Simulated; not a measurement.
**Band gap of rutile FeF₂: levels of theory against measurement**

Reference value: 3.4 eV (measured, temperature not stated, not corrected to a static lattice; as tabulated in Kim et al. (2020), doi:10.1038/s41597-020-00723-8).

```json
[
 {"level (code)": "LDA", "value (eV)": "0.00", "cell (Å³/atom)": "11.14", "difference (eV)": "-3.40"},
 {"level (code)": "PBE", "value (eV)": "0.25 (indirect)", "cell (Å³/atom)": "12.60", "difference (eV)": "-3.15"},
 {"level (code)": "PBEsol", "value (eV)": "0.00", "cell (Å³/atom)": "11.73", "difference (eV)": "-3.40"},
 {"level (code)": "r²SCAN", "value (eV)": "1.09", "cell (Å³/atom)": "12.07", "difference (eV)": "-2.31"}
]
```

All these levels miss by at least 2.31 eV, so none is called best. No level tried lands within 1 eV. Even the nearest is off by 2.31 eV. No gap at all, against the measurement: LDA, PBEsol. These two relaxed to a cell much shorter along c (2.74 and 2.81 Å, against 3.38 Å in PBE and 3.34 Å in r²SCAN), so their zero gaps belong to a collapsed structure and don't show the functional's effect alone. All 4 levels lie below the reference.

Density-functional gaps are differences of (generalised) Kohn–Sham levels of a static lattice; semilocal ones lie below quasiparticle gaps as a rule. Measured gaps hold zero-point and thermal shifts unless a correction is named. A gap of zero means that the bands touch or overlap; how far they overlap is not shown. Spin-polarised start: LDA, PBE, PBEsol, r²SCAN. LDA, PBE, PBEsol, r²SCAN: the runs were set up ferromagnetic, whereas real FeF₂ is antiferromagnetic at low temperature, so the gaps are those of the ferromagnetic order. LDA, PBE, PBEsol, r²SCAN: the relaxation could not lower the start's symmetry, so the cell can be a saddle point above a distorted one. r²SCAN: the gap is read on the k mesh or supercell of the run alone and can be too large. Each level is taken at its own relaxed cell. Cutoffs and k meshes differ between the levels. The program's density-functional and Hartree–Fock values are scalar-relativistic unless marked +SOC, with PAW data made under PBE.

Differences are worked out from the printed values.

The program is a quantum-chemistry and plane-wave code.
